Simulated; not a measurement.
# Configurations in cells of ZnO (wurtzite)

Each row is the first configuration less the second in one cell. Values in eV.

Computed with an electronic-structure code (plane waves, PAW), the program's default PAW set, cutoff 420 eV, 500 eV for r2SCAN. The structures are at rest with PBE, within the held lattices; other levels are single points on them. Neutral cells; Fermi-Dirac smearing of at most 0.05 eV in the solids, energies taken to zero width. The lattices are those relaxed with PBE, so at other levels the solids can be strained, which adds to the spread. Larger cells are relaxed from a start prepared with the learned potential CHGNet, on a coarser mesh till forces fall under 0.03 eV/Å, which some starts already meet. A dispersion term (D3(BJ), or D4 for r2SCAN) was computed beside these levels and is taken off wherever the name lacks it. The PAW files were made for PBE and serve at the other functionals too. Space groups of crystals are read within 0.01 Å. No zero-point or thermal terms. No structure search was made; lower ones may exist. Spin states are those reached from the starting moments, not proven ground states. No correction for cell size. For some rows a cell is symmetric and got no random move, so less symmetric positions weren't tried.

```csv
system,PBE,r2SCAN
ZnO:6 Mg_Zn + V_O (V_O with Mg among its 4 metal neighbours; 2.0 Å apart) less ZnO:6 Mg_Zn + V_O (V_O amid 4 Zn; 3.3 Å apart),0.90,0.78
"ZnO(1 0 -1 0) slab with CH3 (bound to 1 O, above the top plane) less ZnO(1 0 -1 0) slab with CH3 (bound to 1 Zn, above the top plane); parallel moments",-0.75,-0.44
"ZnO(1 0 -1 0) slab with N (bound to 1 O, above the top plane) less ZnO(1 0 -1 0) slab with N (bound to 1 Zn, above the top plane); parallel moments",-1.33,…
"ZnO(1 0 -1 0) slab with H (bound to 1 O, above the top plane) less ZnO(1 0 -1 0) slab with H (bound to 1 Zn, above the top plane); parallel moments",-1.85,-1.69
```

Q: Fill in the missing entries.

A: 
- ZnO(1 0 -1 0) slab with N (bound to 1 O, above the top plane) less ZnO(1 0 -1 0) slab with N (bound to 1 Zn, above the top plane); parallel moments, r2SCAN: -0.80

The program is a first-principles code.
